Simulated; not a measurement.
Defect: interstitial Li in spinel ZnGa2O4, charge state +1. These are PBE, PAW (plane waves to 420 eV) values and carry that method's errors.

Cell of 56 host sites held at the relaxed PBE lattice; the Γ point alone; Fermi-Dirac width 0.01 eV, spin-restricted; finite-size errors left in. Static, classical nuclei. The charge state is imposed; whether it is stable for some Fermi level was not computed. Sites that were not tried may lie lower.

Barriers: single points on a 2×2×2 k-point mesh shifted by half a step at the bands' geometries.

The step: one Li atom jumps by itself. Atoms about the jump, Cartesian Å from the middle of the jump, before and after:

| atom | x0 | y0 | z0 | x1 | y1 | z1 |
|---|---|---|---|---|---|---|
| Li1 | 0.90 | 0.00 | 0.90 | -0.90 | 0.00 | -0.90 |
| O2 | -1.07 | -0.22 | 1.12 | -1.12 | -0.22 | 1.07 |
| O3 | 1.13 | -0.22 | -1.08 | 1.08 | -0.22 | -1.13 |
| O4 | -0.94 | 1.91 | -0.95 | -0.98 | 1.87 | -1.00 |
| O5 | 1.00 | 1.87 | 0.98 | 0.95 | 1.91 | 0.94 |
| Zn6 | -0.11 | -1.61 | -0.13 | 0.13 | -1.61 | 0.11 |
| Ga7 | -1.07 | 1.85 | 1.05 | -1.05 | 1.85 | 1.07 |
| Ga8 | 1.06 | 1.85 | -1.08 | 1.08 | 1.85 | -1.06 |
| Zn9 | -2.10 | 0.74 | -2.11 | -2.32 | 0.82 | -2.33 |
| Zn10 | 2.33 | 0.82 | 2.32 | 2.11 | 0.74 | 2.10 |

Question: Where do these atoms stand at the saddle point, and how high is it?

Answer: 
```csv
atom,x,y,z
Li1,0.01,0.50,0.00
O2,-1.13,-0.26,1.14
O3,1.14,-0.27,-1.14
O4,-0.92,1.90,-0.93
O5,0.93,1.90,0.92
Zn6,0.04,-1.71,-0.03
Ga7,-1.16,2.02,1.16
Ga8,1.17,2.03,-1.17
Zn9,-2.11,0.74,-2.13
Zn10,2.13,0.74,2.12
```
It lies 0.37 eV above the start and 0.37 eV above the end. The saddle point's order was not checked, and it lies on a symmetry element of the cell, where a band can be held. Symmetry-equivalent saddle points exist between the same ends.
